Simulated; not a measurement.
Structure of liquid or glassy (it is in mid-quench) gallium oxide (Ga24O36) (periodic cell): The frame is taken from the quench, at a set temperature of 1080 K (mean kinetic temperature of the ramp that ends there 1197 K), run with the CHGNet potential and a short-range wall. O atoms were pushed apart under 1.9 Å during the dynamics, to hinder bonds among them. The volume is set by the preparation, not predicted. It is a model cell: composition and starting density were chosen by hand, and all elements were melted together. The stretch lasted under a few ps.

```xyz
60
Lattice="9.3306 0.0000 0.0000 0.0000 9.3306 0.0000 0.0000 0.0000 9.3306" Properties=species:S:1:pos:R:3 pbc="T T T"
Ga     5.9266     7.7302     2.7501
Ga     8.0099     5.5988     3.1328
Ga     4.5601     4.3668     2.3024
Ga     0.4764     6.0838     9.2634
Ga     1.4614     3.4370     7.3446
Ga     2.2733     1.8019     2.7226
Ga     0.9226     0.2942     9.3061
Ga     7.0989     3.4625     5.9169
Ga     0.0895     3.5131     1.4902
Ga     2.8793     8.5855     5.2425
Ga     4.9726     5.8830     5.0358
Ga     3.7906     1.1437     7.9970
Ga     5.6575     0.1064     5.5987
Ga     2.7644     7.3199     1.7339
Ga     7.1480     5.7509     7.7327
Ga     7.4477     8.2944     8.4222
Ga     7.8918     0.8679     2.0946
Ga     6.4559     3.1433     0.1440
Ga     9.2017     0.6130     5.9497
Ga     0.2466     3.8622     4.6226
Ga     0.0763     7.9736     4.0448
Ga     4.7317     0.7817     1.2339
Ga     3.8949     2.6210     5.3105
Ga     2.2385     5.8257     4.0352
O      8.9558     5.5546     1.4456
O      1.3710     3.6694     3.0181
O      4.0437     9.1452     6.5906
O      5.5565     1.3841     9.0413
O      0.7466     1.6138     7.6589
O      6.0666     7.1135     8.4680
O      8.4009     9.2525     0.4653
O      4.1825     4.2934     4.2724
O      3.1113     5.6935     2.2507
O      1.5044     7.6009     0.2546
O      1.5656     4.3668     5.8649
O      7.5729     9.2054     6.6787
O      6.3467     5.1967     5.9566
O      5.8064     7.8918     4.6931
O      8.8163     6.7247     7.9919
O      8.7296     2.4548     5.8544
O      5.6119     2.0140     5.4515
O      5.8299     4.4545     1.1068
O      7.1821     3.6388     7.7992
O      7.9911     7.4415     2.8773
O      0.9293     8.3860     5.8483
O      2.0181     7.9655     3.4993
O      8.7833     0.4802     3.7277
O      3.3692     2.7380     7.1615
O      7.8712     2.6052     1.0993
O      1.2691     4.3952     9.2518
O      5.8666     5.8022     3.0494
O      2.8301     1.3267     4.5751
O      3.1037     0.4061     9.3224
O      7.6867     3.8748     3.9794
O      4.4156     8.1405     1.6826
O      6.2422     0.4010     2.2175
O      0.4528     6.0607     4.3400
O      1.0318     1.5135     1.4751
O      3.8823     2.3560     2.1877
O      3.4000     6.7073     5.5213
```

Computed with PBE, scalar-relativistic without spin-orbit coupling (plane waves to 420 eV, PAW). Sampling: the zone centre alone; Fermi-Dirac width 0.1 eV; no spin polarisation.

What static pressure (without the ions' kinetic part) does the frame have on this sampling and cutoff?

-2.63 GPa

Give the forces on the atoms.


| atom | Fx | Fy | Fz |
|---|---|---|---|
| Ga1 | 0.94 | 0.03 | 0.78 |
| Ga2 | -1.54 | 0.28 | -0.97 |
| Ga3 | -0.86 | 0.25 | 1.65 |
| Ga4 | 1.90 | -0.52 | 1.43 |
| Ga5 | 0.35 | -2.16 | 3.25 |
| Ga6 | -0.51 | 1.00 | 1.91 |
| Ga7 | 1.03 | 0.75 | -0.27 |
| Ga8 | -0.81 | -2.11 | -0.97 |
| Ga9 | 2.01 | 1.36 | -1.31 |
| Ga10 | -1.95 | -0.34 | 0.08 |
| Ga11 | 0.90 | 1.12 | -1.58 |
| Ga12 | 1.96 | 1.58 | -3.15 |
| Ga13 | 2.10 | 0.45 | 1.44 |
| Ga14 | -0.64 | 3.02 | -1.80 |
| Ga15 | -1.22 | -0.87 | -0.40 |
| Ga16 | 1.01 | 1.52 | -0.55 |
| Ga17 | 3.08 | 0.48 | -0.39 |
| Ga18 | -0.78 | -1.72 | -2.37 |
| Ga19 | -0.81 | 1.32 | 1.37 |
| Ga20 | -0.20 | -1.14 | 0.22 |
| Ga21 | 0.27 | 0.67 | -0.53 |
| Ga22 | -1.52 | -0.62 | 0.52 |
| Ga23 | -0.35 | 1.60 | 0.04 |
| Ga24 | 1.44 | -0.12 | 0.76 |
| O25 | -1.13 | -2.75 | 1.82 |
| O26 | -1.35 | -1.03 | 0.59 |
| O27 | 0.69 | 0.89 | 0.18 |
| O28 | -0.01 | 1.32 | -1.08 |
| O29 | 0.72 | -1.53 | 1.03 |
| O30 | 0.87 | -0.63 | -0.36 |
| O31 | 0.36 | -0.70 | -1.26 |
| O32 | -1.07 | -1.14 | 0.53 |
| O33 | -0.27 | -2.26 | 1.50 |
| O34 | 0.97 | 0.65 | 1.38 |
| O35 | -0.32 | 0.22 | -1.33 |
| O36 | -1.13 | -0.16 | 0.35 |
| O37 | 1.18 | 0.47 | 1.77 |
| O38 | -0.64 | 0.10 | -0.90 |
| O39 | -3.04 | 0.27 | -2.07 |
| O40 | 0.27 | 1.41 | -1.31 |
| O41 | 1.53 | -0.31 | 0.25 |
| O42 | -0.27 | 0.02 | -1.49 |
| O43 | 0.10 | 2.12 | 0.95 |
| O44 | -0.85 | 0.20 | 0.61 |
| O45 | 0.24 | 1.21 | -1.04 |
| O46 | 0.50 | -0.08 | -0.99 |
| O47 | 0.75 | -0.10 | 0.71 |
| O48 | -0.16 | 0.45 | -0.41 |
| O49 | 1.69 | -1.19 | 1.84 |
| O50 | -0.19 | -1.68 | -1.94 |
| O51 | 0.00 | 1.36 | 1.42 |
| O52 | -1.10 | -1.13 | -1.32 |
| O53 | -2.34 | -1.28 | 3.36 |
| O54 | 2.03 | 1.34 | -0.17 |
| O55 | 0.06 | 0.81 | 0.19 |
| O56 | -1.89 | -1.31 | 1.42 |
| O57 | -1.63 | -1.00 | -0.57 |
| O58 | -1.10 | 0.01 | -0.34 |
| O59 | 1.83 | 0.14 | -1.00 |
| O60 | -1.10 | -0.51 | -1.49 |
(forces in eV/Å)
